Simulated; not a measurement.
Input and output of a relaxation of the atoms for a (110) slab of TiSi2 (cut from a parent of space group no. 63; 12 atoms in the cell).

Method of the run: PBE, PAW files (plane waves).

The change in words: atoms moved at random; relax: default → atoms; relax.f_tol: default → 0.005 eV/Å. Reference geometry:
```yaml
crystal:
  lattice:
    - [3.58014, 0.00000, 0.00000]
    - [0.00000, 7.01529, 0.00000]
    - [0.00000, 0.00000, 18.17540]
  atoms:
    - { symbol: Si, position: [0.25000, 0.77263, 0.35201] }
    - { symbol: Si, position: [0.75000, 0.55451, 0.33012] }
    - { symbol: Si, position: [0.25000, 0.06723, 0.48195] }
    - { symbol: Si, position: [0.75000, 0.13223, 0.38811] }
    - { symbol: Si, position: [0.25000, 0.64495, 0.53994] }
    - { symbol: Si, position: [0.75000, 0.42683, 0.51805] }
    - { symbol: Si, position: [0.25000, 0.93955, 0.66988] }
    - { symbol: Si, position: [0.75000, 0.00455, 0.57604] }
    - { symbol: Ti, position: [0.25000, 0.40665, 0.41565] }
    - { symbol: Ti, position: [0.75000, 0.79280, 0.45441] }
    - { symbol: Ti, position: [0.25000, 0.27897, 0.60358] }
    - { symbol: Ti, position: [0.75000, 0.66512, 0.64233] }
```

Reference input (self-consistent single point, DFT, PBE, plane waves, PAW files): basis.ecutwfc = 30.9 Ry; kpoints.mp_grid.grid = 9 5 1; hamiltonian.xc = pbe; hamiltonian.pseudopotentials = {kind: paw} (the program's default PAW files); scf.occupations.method = gaussian; scf.occupations.width = 0.0147 Ry; efield.axis = 3; efield.dipole_correction = true. This run's input differs from it in these lines:

Input:
```diff
@@ -6,14 +6,14 @@
   atoms:
-    - { symbol: Si, position: [0.250000, 0.772631, 0.352014] }
-    - { symbol: Si, position: [0.750000, 0.554505, 0.330117] }
-    - { symbol: Si, position: [0.250000, 0.067228, 0.481954] }
-    - { symbol: Si, position: [0.750000, 0.132229, 0.388107] }
-    - { symbol: Si, position: [0.250000, 0.644951, 0.539939] }
-    - { symbol: Si, position: [0.750000, 0.426826, 0.518046] }
-    - { symbol: Si, position: [0.250000, 0.939549, 0.669883] }
-    - { symbol: Si, position: [0.750000, 0.004549, 0.576037] }
-    - { symbol: Ti, position: [0.250000, 0.406655, 0.415650] }
-    - { symbol: Ti, position: [0.750000, 0.792802, 0.454411] }
-    - { symbol: Ti, position: [0.250000, 0.278975, 0.603580] }
-    - { symbol: Ti, position: [0.750000, 0.665123, 0.642335] }
+    - { symbol: Si, position: [0.243853, 0.768900, 0.349518] }
+    - { symbol: Si, position: [0.758212, 0.556155, 0.330675] }
+    - { symbol: Si, position: [0.245334, 0.068042, 0.481406] }
+    - { symbol: Si, position: [0.739103, 0.135772, 0.388706] }
+    - { symbol: Si, position: [0.242834, 0.648016, 0.540403] }
+    - { symbol: Si, position: [0.752946, 0.424306, 0.517825] }
+    - { symbol: Si, position: [0.248519, 0.942102, 0.669936] }
+    - { symbol: Si, position: [0.750411, 0.002486, 0.575299] }
+    - { symbol: Ti, position: [0.252142, 0.406687, 0.415927] }
+    - { symbol: Ti, position: [0.748274, 0.792515, 0.454816] }
+    - { symbol: Ti, position: [0.265012, 0.278491, 0.604412] }
+    - { symbol: Ti, position: [0.753359, 0.662550, 0.643150] }
 basis:
@@ -30,2 +30,4 @@
   occupations: { method: gaussian, width: 0.0147 Ry }
+relax:
+  f_tol: 0.005
 output:
```

Log, with long lists cut:

```
   [... SCF lines of the steps left out ...]
relax step   1: F+E_penalty+E_count = -15085.31800262 eV  Δ(F+E_penalty+E_count) = +0.000e0 eV  max|allowed force component| = 1.035e0 eV/Å  Δτ_max = 0.0000 Å  (10 SCF iters, dr2 threshold 6.25e-7 eV, accepted)
relax step   2: F+E_penalty+E_count = -15085.59209503 eV  Δ(F+E_penalty+E_count) = -2.741e-1 eV  max|allowed force component| = 3.780e-1 eV/Å  Δτ_max = 0.1351 Å  (6 SCF iters, dr2 threshold 6.70e-5 eV, accepted)
   [... lines left out ...]
relax step   6: F+E_penalty+E_count = -15085.64450821 eV  Δ(F+E_penalty+E_count) = -5.683e-4 eV  max|allowed force component| = 1.604e-2 eV/Å  Δτ_max = 0.0091 Å  (7 SCF iters, dr2 threshold 1.99e-7 eV, accepted)
relax step   7: F+E_penalty+E_count = -15085.64455993 eV  Δ(F+E_penalty+E_count) = -5.172e-5 eV  max|allowed force component| = 8.540e-3 eV/Å  Δτ_max = 0.0038 Å  (7 SCF iters, accepted)
relax step   8: F+E_penalty+E_count = -15085.64459741 eV  Δ(F+E_penalty+E_count) = -3.748e-5 eV  max|allowed force component| = 1.199e-3 eV/Å  Δτ_max = 0.0020 Å  (6 SCF iters, accepted)
Free energy (F): -15085.644597 eV
Internal energy: -15085.456156 eV  (E = F + TS)
E sigma→0 (E₀):  -15085.550377 eV
Entropy (-TS):   -0.188441 eV (-15.703 meV/atom)
Fermi energy:    1.819134 eV
Dipole field:    D = 0.039968 V/Å  (p = 0.100829 e·Å, saw-weighted, corrected)
Work function:   Φ+ = 4.3512 eV   Φ− = 5.0779 eV
Levels:          The Fermi level and band energies are counted from a zero that moves with the ramp; work functions are not
Vacuum region:   at the solve's end the planar-averaged density reaches 2.63e-5 e/Å³ inside the ramp window [0.8953, 0.1053] (bound 1e-5 e/Å³)
--- Forces (eV/Å), atoms counted from 1 ---
  atom   1  Si    -0.00016281     0.00096752    -0.00048142
  atom   2  Si    -0.00013088    -0.00120175    -0.00001765
  atom   3  Si     0.00011778    -0.00087627     0.00070989
   [... lines left out ...]
    - { symbol: Ti, position: [0.2500026358595051, 0.4074698660420268, 0.41711244627616473] }
    - { symbol: Ti, position: [0.750008884485844, 0.7795406830084188, 0.45863799262809646] }
    - { symbol: Ti, position: [0.24998998287794708, 0.2734320362604888, 0.6028159201990334] }
    - { symbol: Ti, position: [0.7500036306378618, 0.6645508139994943, 0.6396527243732073] }
```

The run converged. 

Summary of the result:
Free energy E − TS (on the zero of these files): -15085.6446 eV
Fermi level (on the code's own zero): 1.82 eV
Largest force (vector length): 0.001 eV/Å
Relaxation steps: 8

The starting cell comes from a database of computed structures (which also holds hypothetical and non-ambient phases and stackings), without a prior relaxation at this level. The slab is cut from that crystal, and its faces start unrelaxed. Its lattice was rescaled in the plane by a random factor within 2.5 % of one. For this run, on top of that: atoms moved at random. Spin polarisation is off.

Cost on one core of a shared machine: roughly 5 min.
